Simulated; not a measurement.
## SnS under a change: holes 7.0×10^21 cm⁻³

Consider SnS (space group Pnma, No. 62; a = 10.912 Å, b = 3.954 Å, c = 4.111 Å).

Modification: hole doping at 7.0×10^21 cm⁻³ (1.24 per cell), with a uniform compensating background at fixed cell and a 300 K Fermi–Dirac width.

Method: PBEsol-D3(BJ), scalar-relativistic without spin-orbit coupling, earlier PAW set. Γ-centred 5×12×11 mesh, Fermi–Dirac width 0.0259 eV.

The gap between the host's bands becomes zero (base: 0.30 eV) and the largest internal atomic displacement is 0.956 Å.

Final structure:

```
CELL_PARAMETERS angstrom
     10.91250     0.00000     0.00000
      0.00000     3.95362     0.00000
      0.00000     0.00000     4.11052
ATOMIC_POSITIONS crystal
  Sn 0.62500 0.75000 0.75030
  Sn 0.87500 0.25000 0.25030
  Sn 0.37500 0.25000 0.24970
  Sn 0.12500 0.75000 0.74970
  S  0.37500 0.75000 0.74979
  S  0.12500 0.25000 0.24979
  S  0.62500 0.25000 0.25021
  S  0.87500 0.75000 0.75021
```
Cell charge +1.24141.

Carriers are added with a uniform compensating background; total energy and stress of such cells depend on the potential's zero and are not compared; many-body gap narrowing is missing at this level. Stability against distortions was not tested. The final runs are not spin-polarised. A zero or small gap of SnS can be the functional's error rather than a property of the material.
